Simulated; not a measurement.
## A computed series for MoS2: element substitutions

The reference is MoS2 in the 2H-MoS2 type structure (space group P6_3/mmc, No. 194; layered, stacked along the Cartesian z axis).

```yaml
crystal:
  lattice:
    - [3.14937, 0.00000, 0.00000]
    - [-1.57469, 2.72744, 0.00000]
    - [0.00000, 0.00000, 12.09029]
  atoms:
    - { symbol: Mo, position: [0.33333, 0.66667, 0.25000] }
    - { symbol: Mo, position: [0.66667, 0.33333, 0.75000] }
    - { symbol: S, position: [0.33333, 0.66667, 0.62049] }
    - { symbol: S, position: [0.66667, 0.33333, 0.12049] }
    - { symbol: S, position: [0.66667, 0.33333, 0.37951] }
    - { symbol: S, position: [0.33333, 0.66667, 0.87951] }
```

Each row replaces one element on all its sites; cell and atoms are relaxed.

Computed with plane-wave PAW DFT at the PBE-D3(BJ) level (unnamed code 420 eV), spin-orbit coupling left out.

```tsv
variant	c/a ratio	density
base	3.839	5.12 g/cm³
S → Pd	?	11.51 g/cm³
Mo → Re	?	8.30 g/cm³
Mo → Pb	2.826	?
```

Complete the table.


- S → Pd, c/a ratio: 4.795
- Mo → Re, c/a ratio: 3.852
- Mo → Pb, density: 6.56 g/cm³

Stability against distortions to lower symmetry was not tested. As relaxed here, MoPd2, ReS2 and PbS2 are hypothetical phases, not in the database extracts checked. The final runs are not spin-polarised. MoPd2 and PbS2 changed shape or symmetry markedly on relaxing and may have left the parent's structure type. The program warned that a D3 coordination switch lies within reach, so dispersion energies are less smooth here.
